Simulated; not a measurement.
Start from SnO2 (space group P4_2/nmc, No. 137; a hypothetical phase, not in the database extracts checked; a tetragonally distorted fluorite structure, as in tetragonal zirconia).

```
CELL_PARAMETERS angstrom
      3.55777     0.00000     0.00000
      0.00000     3.55777     0.00000
      0.00000     0.00000     5.40266
ATOMIC_POSITIONS crystal
  Sn 0.00000 0.00000 0.00000
  Sn 0.50000 0.50000 0.50000
  O  0.00000 0.50000 0.18202
  O  0.00000 0.50000 0.68202
  O  0.50000 0.00000 0.31798
  O  0.50000 0.00000 0.81798
```

Levels (PAW): PBEsol (420 eV, spin-orbit coupling left out); r2SCAN (500 eV, no SOC).

The geometry is relaxed with PBEsol.

| Quantity | Result |
|---|---|
| PBEsol pressure | 0.01 GPa |
| PBEsol band gap | 0.93 eV |
| PBEsol smallest direct gap | 1.04 eV |
| PBEsol gap character | indirect, M → Γ |

**Question.** Predict the pressure, band gap, smallest direct gap and gap character from r2SCAN.

**Answer.** The pressure falls by 1.60 GPa to -1.59 GPa; the band gap increases by 0.64 eV, from 0.93 eV to 1.57 eV; the smallest direct gap goes up by 0.67 eV, from 1.04 eV to 1.71 eV; the gap character remains indirect, M → Γ.

Single points use the geometry relaxed with PBEsol. Their cutoffs differ, which shifts pressures a little. Stability against distortions was not tested. No dispersion term is included in the PBEsol runs.
